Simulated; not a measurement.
## The (113) surface of germanium, 1 pair of surface atoms bonded, F on every dangling bond (bottom of the slab: built like the top, H on every dangling bond, free)

Computed with HSE06, at the PBE geometry (plane waves to 420 eV, PAW).

Model: 36-atom slab, 13.9 Å thick at the start with caps and adatoms (thin: gaps and levels are the slab's own), 2x3x1 mesh, Fermi-Dirac 0.025 eV, dipole correction, single point; no symmetry held, on the structure that PBE left; no spin, no spin-orbit, no U. It is one candidate, not shown to be the stable structure of the face.

| Item | Result |
|---|---|
| gap of the slab on its k-mesh | 1.45 eV |
| highest filled level below the top vacuum level | 7.51 eV |
| cost | around 4 core-hours (rough) |
